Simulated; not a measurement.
Levels about the gap of amorphous W$_{24}$O$_{72}$ (96 atoms in a cell of 1431 Å³, 6.46 g/cm³; zone centre alone, so wide bands show as single levels with stretches between that a denser mesh fills), at the geometry that PBE relaxed, where it gives 1.4 GPa on a denser mesh. The participation number counts the atoms over which a state spreads; weights are charges in smoothed Voronoi cells. The levels come from a single point, so bond lengths are those of that geometry. Method of the levels: PBE, scalar-relativistic without spin-orbit coupling. Sampling: the zone centre alone; Fermi-Dirac width 0.02 eV; no spin polarisation. At PBE the highest filled level spreads over about 12 of the 96 atoms, fewer than the filled levels below it, as in a band tail; it isn't bound to a single atom.

The cell was made by melting and quenching with the CHGNet potential and then relaxed with DFT. O atoms were pushed apart under 1.9 Å during the dynamics, to hinder bonds among them. The hot cell started wider than the set density and was brought back towards it in steps. It is the lowest in DFT energy of 4 quenches. It is a model cell: composition and starting density were chosen by hand, and all elements were melted together. No dispersion term was used. Its density started from a set value of 6.46 and ended at 6.46 g/cm³. The simulated quench (nominally 150 K/ps over its main leg) is rapid and tends to freeze in more defects than a deposited or slowly cooled glass has. One small periodic cell is one sample of the glass; other quenches scatter about these values. The volume was held where the preparation left it and the shape relaxed, at a PBE pressure of 1.4 GPa. Stress components on the final sampling reach 2.1 GPa. Cycles of charging lowered its energy after that relaxation.

```csv
"E - E(highest filled), eV",filling,participation number,largest on,weight O,weight W
-0.42,filled,29.2,"O, 2 neighbours",0.97,0.03
-0.34,filled,26.4,"O, 2 neighbours",0.97,0.03
-0.34,filled,23.6,"O, 2 neighbours",0.97,0.03
-0.29,filled,26.3,"O, 1 neighbours",0.96,0.04
-0.25,filled,23.7,"O, 1 neighbours",0.97,0.03
-0.17,filled,17.6,"O, 2 neighbours",0.97,0.03
0.00,filled,12.3,"O, 3 neighbours",0.98,0.02
1.92,empty,15.5,"W, 6 neighbours",0.40,0.60
2.26,empty,15.1,"W, 6 neighbours",0.40,0.60
2.38,empty,34.9,"W, 6 neighbours",0.40,0.60
2.53,empty,32.6,"W, 6 neighbours",0.42,0.58
2.62,empty,28.6,"W, 6 neighbours",0.41,0.59
2.66,empty,24.3,"W, 6 neighbours",0.41,0.59
2.75,empty,38.1,"W, 5 neighbours",0.42,0.58
```

Least spread among these is the filled level at 0.00 eV. Its largest single share is on an O atom that has 3 neighbours (W 1.90 Å, W 2.21 Å, W 2.33 Å).
